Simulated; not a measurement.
Start of a relaxation of (InAs)7/(InSb)7 zinc blende (110) superlattice on InAs (the substrate's cell is 0.2 % off cubic on its mesh, so the two in-plane strains differ):

```
CELL_PARAMETERS angstrom
      4.37775     0.00000     0.00000
      0.00000     6.17891     0.00000
      0.00000     0.00000    32.49574
ATOMIC_POSITIONS crystal
  In 0.00000 0.00000 0.00000
  As 0.50000 0.25000 0.00000
  In 0.50000 0.50000 0.06736
  As 0.00000 0.75000 0.06736
  In 0.00000 0.00000 0.13472
  As 0.50000 0.25000 0.13472
  In 0.50000 0.50000 0.20208
  As 0.00000 0.75000 0.20208
  In 0.00000 0.00000 0.26943
  As 0.50000 0.25000 0.26943
  In 0.50000 0.50000 0.33679
  As 0.00000 0.75000 0.33679
  In 0.00000 0.00000 0.40415
  As 0.50000 0.25000 0.40415
  In 0.50000 0.50000 0.47558
  Sb 0.00000 0.75000 0.47558
  In 0.00000 0.00000 0.55108
  Sb 0.50000 0.25000 0.55108
  In 0.50000 0.50000 0.62658
  Sb 0.00000 0.75000 0.62658
  In 0.00000 0.00000 0.70208
  Sb 0.50000 0.25000 0.70208
  In 0.50000 0.50000 0.77757
  Sb 0.00000 0.75000 0.77757
  In 0.00000 0.00000 0.85307
  Sb 0.50000 0.25000 0.85307
  In 0.50000 0.50000 0.92857
  Sb 0.00000 0.75000 0.92857
```

These are PBE (plane waves to 420 eV, PAW) values and carry that method's errors. Scalar-relativistic, without spin–orbit coupling. Its k-point mesh 7×5×1, Fermi–Dirac width 0.01 eV.

Held fixed: cell quantities a, b, angles; free forces relaxed under 0.02 eV/Å.

### Question
What does it relax into, and how much energy is released?

### Answer
The energy falls by 0.721 eV, and the end has space group Pmm2, which the start had and the run cannot lower.

```
CELL_PARAMETERS angstrom
      4.37775     0.00000     0.00000
      0.00000     6.17891     0.00000
      0.00000     0.00000    32.67573
ATOMIC_POSITIONS crystal
  In 0.00000 0.00871 0.00229
  As 0.50000 0.25419 0.00140
  In 0.50000 0.50837 0.06797
  As 0.00000 0.75633 0.06851
  In 0.00000 0.00762 0.13533
  As 0.50000 0.25720 0.13492
  In 0.50000 0.50682 0.20208
  As 0.00000 0.75664 0.20208
  In 0.00000 0.00762 0.26882
  As 0.50000 0.25720 0.26923
  In 0.50000 0.50837 0.33619
  As 0.00000 0.75633 0.33564
  In 0.00000 0.00871 0.40186
  As 0.50000 0.25419 0.40275
  In 0.50000 0.47804 0.47249
  Sb 0.00000 0.75676 0.47479
  In 0.00000 0.97947 0.55064
  Sb 0.50000 0.25711 0.54935
  In 0.50000 0.47907 0.62558
  Sb 0.00000 0.75596 0.62641
  In 0.00000 0.98109 0.70208
  Sb 0.50000 0.25781 0.70208
  In 0.50000 0.47907 0.77857
  Sb 0.00000 0.75596 0.77775
  In 0.00000 0.97947 0.85351
  Sb 0.50000 0.25711 0.85481
  In 0.50000 0.47804 0.93166
  Sb 0.00000 0.75676 0.92936
```
